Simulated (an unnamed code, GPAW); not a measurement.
An unnamed-code input for a self-consistent single point of Y₂Al₃Si₂ (C2/m, 7 atoms in the cell) (DFT, PBEsol, plane waves, PAW files made with PBE):

Unnamed-code input:
```yaml
# Y2Al3Si2
crystal:
  lattice:
    - [5.063160, -2.014184, 0.000000]
    - [5.063160, 2.014184, 0.000000]
    - [-1.273929, 0.000000, 6.463052]
  atoms:
    - { symbol: Y, position: [0.379870, 0.379870, 0.677860] }
    - { symbol: Y, position: [0.620130, 0.620130, 0.322140] }
    - { symbol: Al, position: [0.694410, 0.694410, 0.868150] }
    - { symbol: Al, position: [0.305590, 0.305590, 0.131850] }
    - { symbol: Al, position: [0.000000, 0.000000, 0.000000] }
    - { symbol: Si, position: [0.908130, 0.908130, 0.358490] }
    - { symbol: Si, position: [0.091870, 0.091870, 0.641510] }
basis:
  ecutwfc: 30.9 Ry
kpoints:
  mp_grid: { grid: [6, 6, 4] }
hamiltonian:
  xc: pbesol
  pseudopotentials: { paw: { folder: ./paw }, kind: paw }
scf:
  occupations: { method: gaussian, width: 0.0037 Ry }
output:
  forces: true
  eigenvalues: true
  stress: true
```

### Question
Write the same calculation as an input for GPAW.

### Answer
One input that does it (others would too):

```python
from ase import Atoms
from ase.units import GPa
from gpaw import GPAW, PW

atoms = Atoms(['Y', 'Y', 'Al', 'Al', 'Al', 'Si', 'Si'],
              cell=[[5.063160, -2.014184, 0.000000],
                    [5.063160, 2.014184, 0.000000],
                    [-1.273929, 0.000000, 6.463052]],
              positions=[[2.983140, 0.000000, 4.381044],
                         [5.869251, -0.000000, 2.082008],
                         [5.925856, 0.000000, 5.610899],
                         [2.926535, -0.000000, 0.852153],
                         [0.000000, 0.000000, 0.000000],
                         [8.739324, 0.000000, 2.316940],
                         [0.113067, 0.000000, 4.146112]],
              pbc=True)

calc = GPAW(mode=PW(600),
            xc='PBEsol',
            kpts={'size': (6, 6, 4), 'gamma': True},
            occupations={'name': 'methfessel-paxton', 'width': 0.05, 'order': 0},
            nbands=-15,
            symmetry={'symmorphic': False, 'tolerance': 0.0005},
            maxiter=150)

atoms.calc = calc

energy = atoms.get_potential_energy()
print('Energy (eV):', round(energy, 6))
forces = atoms.get_forces()
print('Forces (eV/Ang):')
print(forces.round(5))
stress = atoms.get_stress()
print('Stress (GPa, Voigt):', (stress / GPa).round(4))
```

Basis settings and potentials, where a program has them, do not carry over. This input uses DFT PBEsol, plane waves, GPAW PAW datasets PBEsol (made by gpaw-setup). The width in Ry is rounded to four decimals.

The starting cell comes from a database of computed structures (which also holds hypothetical and non-ambient phases and stackings), without a prior relaxation at this level. Its lattice was rescaled by a random factor within 2.5 % of one.
